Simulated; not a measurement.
```xyz
24
Lattice="2.5586 0.0000 0.0000 -1.2793 2.2159 0.0000 0.0000 0.0000 25.2291" Properties=species:S:1:pos:R:3 pbc="T T T"
B      0.0000     0.0000     0.0029
N      0.0000     0.0000     1.5847
B      0.0000     2.9545     2.1103
N      0.0000     2.9545     3.6800
B      0.0000     1.4772     4.2027
N      0.0000     1.4772     5.7731
B      0.0000     0.0000     6.3001
N      0.0000     0.0000     7.8827
B      0.0000     1.4772     8.4126
N      0.0000     1.4772     9.9944
B      0.0000     0.0000    10.5200
N      0.0000     0.0000    12.0897
B      0.0000     2.9545    12.6124
N      0.0000     2.9545    14.1828
B      0.0000     1.4772    14.7097
N      0.0000     1.4772    16.2924
B      0.0000     2.9545    16.8223
N      0.0000     2.9545    18.4041
B      0.0000     1.4772    18.9297
N      0.0000     1.4772    20.4994
B      0.0000     0.0000    21.0221
N      0.0000     0.0000    22.5925
B      0.0000     2.9545    23.1194
N      0.0000     2.9545    24.7021
```

Calculation: PBE (plane waves to 420 eV, PAW). No spin–orbit coupling; PBE gaps are too small against experiment. Its k-point mesh 9×9×1, Fermi–Dirac width 0.01 eV.

Q: Which polytype is this, and how does it compare with the cubic form?

A: BN 12R (hcch), stacking ACBABACBCBAC, hexagonality 50 %, space group R3m (a stacking that need not occur in nature); +7.9 meV/atom against 3C, layer spacing over a = 0.8217 (ideal 0.8165).
